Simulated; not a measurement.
Base system: BP in the zinc blende structure (space group F-43m, No. 216).

Space group F-43m (No. 216); a = b = c = 4.548 Å, α = β = γ = 90.00°

```
atom  site  symmetry       x       y       z
----  ----  --------  ------  ------  ------
B       4a      -43m  0.0000  0.0000  0.0000
P       4d      -43m  0.7500  0.7500  0.7500
```
(The calculation used a cell of 2 atoms; values per cell refer to that cell.)

Level of theory: PBE, PAW, 420 eV (spin-orbit coupling left out).

Before the change:

```
Quantity              Result
-------------------  -------
Smallest direct gap  3.39 eV
```

The change: every lattice vector is stretched by 1.50 %; the atoms relax in the strained cell.

Q: Predict the new smallest direct gap.

A: The smallest direct gap decreases by 0.06 eV, from 3.39 eV to 3.33 eV.

Q: What happens to the energy relative to the base?

A: The energy increases by 12 meV/atom.

Q: What is the mean deformation potential ΔEg/Δln V of the fundamental gap, which is indirect (Γ to a point between Γ and X)?

A: It comes out as +1.4 eV: unlike the direct gap at Γ, the indirect gap widens, from 1.25 eV to 1.31 eV.

No phonon test of stability was made.
